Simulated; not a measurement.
The reference is Li in the bcc (W type) structure (space group Im-3m, No. 229; a = 3.4343 Å; relaxed with 0.1 eV smearing). Axes: x, y, z lie along the cube axes.

Level of theory: PBEsol (plane waves to 420 eV, PAW, without spin-orbit coupling).

One thing is altered: the cell is scaled by 1.0100 in all directions; the atoms relax in the strained cell.

Predict the stress tensor and what it implies for the stiffness.

Stress of the strained cell less that of the base (GPa, compression positive):
```
   -0.4     0.0     0.0
    0.0    -0.4     0.0
    0.0     0.0    -0.4
```

Then B = −ΔP/(ΔV/V₀) with ΔV/V₀ = 0.0303 gives secant stiffness values (nonlinear terms included at this strain): B ≈ 13 GPa.

Stability against distortions was not tested.

The program is a code for electronic structure.
